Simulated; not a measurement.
## PbI2, response to strain

Consider PbI₂ in the CdI2 type structure (space group P-3m1, No. 164; a = 4.5593 Å, c = 6.9727 Å).

Strains are applied to the cell and any free atomic positions relax.

Calculations: PBE-D3(BJ)/PAW, no SOC, earlier PAW set.

Computed cases, in order: isotropic strain −5.83 %; isotropic strain −0.68 %; the unstrained base; isotropic strain +4.78 %.

Q: Between which two neighbouring cases does the gap turn between direct and indirect?

A: Between the unstrained base (2.19 eV, direct at A) and isotropic strain +4.78 % (2.24 eV, indirect, H → A). The whole series: isotropic strain −5.83 %: 1.83 eV, direct at A; isotropic strain −0.68 %: 2.15 eV, direct at A; the unstrained base: 2.19 eV, direct at A; isotropic strain +4.78 %: 2.24 eV, indirect, H → A.

Spin-orbit coupling, missing from the scalar runs, can matter with I and Pb. No phonon test of stability was made.
